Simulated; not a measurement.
Consider a (001) superlattice of 6 double layers of GaAs and 6 of InP (both in the zinc blende type), in-plane lattice that of GaAs strained by +2 %; the cell holds Ga6As6In6P6; its two interfaces are unlike, and offsets are their mean. Offsets are the edge of InP less that of GaAs.

Methods: PBE (plane waves to 420 eV, PAW); r2SCAN (plane waves to 500 eV, PAW). Geometries and values that name no level are of the first. Scalar-relativistic, without spin–orbit coupling; PBE gaps are too small against experiment. Its k-point mesh 8×8×1, Fermi–Dirac width 0.01 eV.

**Question.** Predict its period, gap and band alignment.

**Answer.** The period is 35.11 Å and the in-plane lattice vector is 4.145 Å. The strain of bulk GaAs held on this lattice, in plane and along the normal is +2.03 %, then -1.73 % and the strain of bulk InP held on this lattice, in plane and along the normal is -1.62 %, then +1.68 %. The PBE gap of the superlattice over the mesh and listed points off it comes out as 0.14 eV, the r2SCAN gap of the superlattice over the mesh and listed points off it is 0.58 eV and the valence offset (r2SCAN) is -0.31 eV. The conduction offset (r2SCAN) is +0.28 eV. The alignment (r2SCAN) is type I (straddling).
